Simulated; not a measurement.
## Ti–O bond length (Å) in related cells

A. BaTiO3 (cubic perovskite, Pm-3m; Ti held at the centre by symmetry, unstable to off-centring)
B. BaTiO3 (Amm2)
C. BaTiO3 (R3m)

Computed with an electronic-structure code (plane waves, PAW), its PAW set soft_1. Each column's cells are at rest at that level. No structure search was made; lower ones may exist. Atoms count as bonded under 1.18 times the sum of their covalent radii (1.35 for H and a metal); two metal atoms count in their first shell alone, and not where both have two or more other neighbours. Mean, with the range where bonds differ.

| system | r2SCAN |
|---|---|
| A | 1.997 |
| B | 2.017 (1.853 to 2.207) |
| C | 2.018 (1.872 to 2.163) |

With r2SCAN the mean is lowest for A, and nearly equal for B and C.

The program is a first-principles code.
